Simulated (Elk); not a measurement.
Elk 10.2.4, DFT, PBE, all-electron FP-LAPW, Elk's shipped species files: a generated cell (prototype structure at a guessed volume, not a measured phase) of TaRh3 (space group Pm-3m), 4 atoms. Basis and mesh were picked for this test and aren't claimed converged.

- cell = 3.79, 3.79, 3.79 Å; 90, 90, 90°
- task = ground state
- xctype = 20
- swidth = 0.004 Hartree
- k mesh (ngridk) = 6×6×6
- maxscl = 100
- rgkmax = 7 (default)
- empty states an atom (nempty) = 4 (default)
- epspot (Hartree) = 1e-06 (default)
- epsengy (Hartree) = 0.0001 (default)
- k-points after symmetry = 20
- largest matrix size = 233
- valence states = 55

Settings of this run: mixtype = 0, beta0 = 0.1, tefvit = false; 4 threads, 1 BLAS thread.

```
loop  total energy (Hartree)  RMS change in potential
----  ----------------------  -----------------------
1             -29975.2353409                        -
2             -29984.3565379             0.1163712036
3             -29990.1817406         0.9666507904E-01
4             -29993.6812242         0.9154519809E-01
5             -29995.5960968         0.8810833690E-01
6             -29996.4604643         0.8426846121E-01
7             -29996.6333128         0.7988471393E-01
8             -29996.3559677         0.7507821486E-01
9             -29995.7934894         0.7000779831E-01
10            -29995.0597867         0.6482957633E-01
11            -29994.2334928         0.5967929628E-01
12            -29993.3685073         0.5466439618E-01
13            -29992.5012231         0.4986306953E-01
14            -29991.6556413         0.4532738338E-01
…                          …                        …
51            -29982.5162090         0.8454569578E-03
52            -29982.4963415         0.7593588951E-03
53            -29982.4784793         0.6820852199E-03
54            -29982.4624191         0.6127244213E-03
55            -29982.4479764         0.5504576543E-03
56            -29982.4349885         0.4945538804E-03
57            -29982.4233099         0.4443558916E-03
58            -29982.4128070         0.3992807472E-03
…                          …                        …
93            -29982.3211856         0.9683389031E-05
94            -29982.3209510         0.8709925700E-05
95            -29982.3207428         0.7834880484E-05
96            -29982.3205544         0.7047619563E-05
97            -29982.3203848         0.6339617677E-05
98            -29982.3202320         0.5702895660E-05
99            -29982.3200963         0.5131732748E-05
100           -29982.3199701                        -
```

The run ended without self-consistency in 100 loops.

Q: Which change of settings makes this cycle converge?

A: One answer among several that fit: mixtype = 1 (47 self-consistent loops), all else kept. The other changes of this size gave: beta0 = 0.3 (87). With more settings changed, the fewest of all runs of this system: mixtype = 3 (default), beta0 = not set, mixsdb = 3, broydpm = [0.4, 0.15] (default) (16). Counts are of single runs.
